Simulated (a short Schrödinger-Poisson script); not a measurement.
Stack: symmetric double-gate stack, SiO2 on p-type Si(100), at 77 K.

| layer | material | thickness (nm) | Na (cm⁻³) |
|---|---|---|---|
| 1 | SiO2 | 3.3 | - |
| 2 | Si | 3 | 2e17 |
| 3 | SiO2 | 3.3 | - |

Constants are typed, rounded textbook-type inputs, not results; the design itself was drawn at random and stands for no fabricated device. SiO2: permittivity 3.9, conduction-band edge (eV) 3.15, gap (eV) 9, electron mass (mₑ) 0.5. Si: permittivity 11.7, conduction-band edge (eV) 0, gap (eV) 1.124, Nv at 300 K (cm⁻³) 3.1e19.

Channel valleys (confinement mass, in-plane density-of-states mass, number): Δ2 0.916, 0.19, 2; Δ4 0.19, 0.417, 4. At the gates, both at one voltage, the conduction-band edge of layer 1 lies 3.41 eV − eVg above the Fermi level of the channel. Gaps are held at their typed values at every temperature. Mesh 0.03 nm at interfaces.

Solved with a short Schrödinger-Poisson script written for these runs: 1D Poisson equation in equilibrium, electrons classical, Fermi-Dirac, parabolic valleys, classical holes, full ionisation, no traps, pinning or gate leakage.

The same stack at other levels of the model or other numerical settings:

| run | sheet density of all electrons at Vg = 2.4 V (cm⁻²) | sheet density of all electrons at Vg = 0.6 V (cm⁻²) | capacitance of both gates at Vg = 2.4 V (μF/cm²) | rough cost against the base |
|---|---|---|---|---|
| base | 2.61e13 | 3.99e12 | 1.98 | about 1 |
| electrons treated as classical, Boltzmann | 2.73e13 | … | 2.08 | 0.3 |
| electrons treated as quantum, Hartree | … | 3.23e12 | … | 5 |
| mesh six times as coarse | 2.59e13 | 3.96e12 | 1.97 | 0.5 |

Task: Fill in the missing entries.

Result: 
- electrons treated as quantum, Hartree, sheet density of all electrons at Vg = 2.4 V (cm⁻²): 2.37e13
- electrons treated as classical, Boltzmann, sheet density of all electrons at Vg = 0.6 V (cm⁻²): 4.13e12
- electrons treated as quantum, Hartree, capacitance of both gates at Vg = 2.4 V (μF/cm²): 1.89

The classical rows ignore confinement, and Boltzmann statistics overrate the density once the band edge passes the Fermi level.
